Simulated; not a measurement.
Effect of biaxial strain +0.83 %, plane normal [111], relaxed out of plane on Au

Start from Au in the fcc (Cu type) structure (space group Fm-3m, No. 225; a = 4.158 Å; relaxed with 0.1 eV smearing). Axes: x, y, z lie along the cube axes.

Perturbation: biaxial strain +0.83 %, plane normal [111], relaxed out of plane (Cartesian); in-plane vectors clamped, the third vector and the atoms free.

Method: PBE, no SOC. Γ-centred 27×27×27 mesh, Fermi–Dirac width 0.1 eV.

The volume per atom goes up by 0.07 Å³, from 17.97 Å³ to 18.04 Å³ and the space group becomes R-3m (No. 166) (base: Fm-3m (No. 225)). The energy rises by 0.7 meV/atom and the pressure (mean of the normal stresses, compression positive) goes from zero to -0.5 GPa. The band gap remains zero and the out-of-plane strain amounts to -1.23 %. The ratio −ε⊥/ε∥ amounts to 1.48.

Final structure (turned so that z lies along the plane normal):

```
Au
1.0
    2.96447     0.00000     0.00000
    1.48224     2.56731     0.00000
    1.48224    -0.85577     2.37099
Au
1
Direct
  0.00000   0.00000   0.00000
```

Stability against distortions was not tested.
